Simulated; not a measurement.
Data:

```yaml
crystal:
  lattice:
    - [3.26993, 0.00000, 0.00000]
    - [0.00000, 3.26993, 0.00000]
    - [0.00000, 0.00000, 7.26451]
  atoms:
    - { symbol: Zr, position: [0.00000, 0.50000, 0.68987] }
    - { symbol: Zr, position: [0.50000, 0.00000, 0.31013] }
    - { symbol: Si, position: [0.50000, 0.50000, 0.00000] }
    - { symbol: Si, position: [0.00000, 0.00000, 0.00000] }
    - { symbol: O, position: [0.00000, 0.50000, 0.38874] }
    - { symbol: O, position: [0.50000, 0.00000, 0.61126] }
```

No spin polarisation.

Computed with Kohn–Sham DFT with the PBEsol functional, run with PAW and 420 eV plane waves, scalar-relativistic without spin-orbit coupling. k-mesh 14×14×7 (Γ-centred); smearing 0.05 eV (Fermi–Dirac).

### Question
Predict the pressure and space group.

### Answer
* **Pressure (mean of the normal stresses, compression positive)**: 0.7 GPa
* **Space group**: P4/nmm (No. 129)

The cells carry an imposed strain or load. Stability against distortions was not tested. All final runs are without spin polarisation. The cell was made from ZrSiO (space group P4/nmm, No. 129; a cell from a computed database, its experimental status unchecked) by this change: biaxial strain −0.25 %, plane normal [001], relaxed out of plane.
